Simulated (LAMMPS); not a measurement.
MD from the crystal across the composition of ZrO2 (fluorite) with a share x of Zr sites Yb; all at 1000 K and zero pressure. One O site is left empty for every two Yb, to balance the charge, so the O content falls with x. Enthalpies are counted from separated ions.

Method: classical MD, Buckingham potential of Lewis and Catlow, J. Phys. C 18, 1149 (1985), first set, used with rigid ions (no shells), PPPM sums, short-range terms cut at 10 Å, modified for these runs by an r^-4 repulsive force inside the short-range force's maximum, run in LAMMPS.

```tsv
x	volume	state	enthalpy	T (K)
0.08	11.488 ± 0.001 Å³/atom	crystal by its cations, which keep their 12 cation neighbours; slow or partial motion within 100 ps	-36.0578 ± 0.0005 eV/atom	1000
0.16	11.716 ± 0.002 Å³/atom	crystal with O moved off the starting sites; no diffusion seen in 100 ps	-35.403 ± 0.002 eV/atom	1000
0.3	12.162 ± 0.001 Å³/atom	crystal with O moved off the starting sites; no diffusion seen in 100 ps	-34.1872 ± 0.0006 eV/atom	1000
```

Caution: the potential ionic pair potential lewis1985a is fitted to static crystal properties with a polarisable anion, which is rigid here.

Caution: the random arrangement on this lattice is imposed, and need not be a phase that exists in equilibrium.

Caution (row 0.16): enthalpy drifts during the constant-pressure average: a transition or slow ageing; fluctuation values are void.

Caution (rows 0.16; 0.3): a run this short can hold a crystal over, or a liquid under, the potential's own melting point, which these runs don't give.

States go by the mean squared displacement: a species diffuses where it passes 1.5 Å², still rises and gives D over 1e-6 cm²/s; a crystal has left its structure where atoms lie 0.35 Å off their sites on average or a cubic box changes its shape by 3 %, or the axial ratios of another lie 8 % off the starting cell's, which the potential's own relaxation can also do.

Uncertainties are statistical and leave out the potential's own error.
